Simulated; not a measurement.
The parent structure is InP in the CsCl type structure (space group Pm-3m, No. 221; a = 3.3880 Å; a hypothetical phase, not in the database extracts checked; relaxed with 0.1 eV smearing). Axes: x, y, z lie along the cube axes.

Computed with PBEsol/PAW, without spin-orbit coupling.

Before the change:

The volume per atom is 19.44 Å³.

The change: uniaxial stress, 2 GPa compression along z, with the cell and atoms free to relax against it.

Task: What happens to the energy relative to the base?

Result: The energy (electronic free energy at 0.1 eV smearing) grows by 2.3 meV/atom.

Task: Estimate the effect on the volume per atom.

Result: The volume per atom is nearly the same (19.44 Å³ against 19.45 Å³).

Load acts through the strain it causes; cell and atoms are relaxed under it. Here the cell leaves the cubic shape for a strongly tetragonal one (P4/mmm, a = 3.608 Å, c = 2.988 Å), so this is not a small elastic response, though the volume hardly changes. Stability under load was not tested beyond the relaxation. The final runs are not spin-polarised.
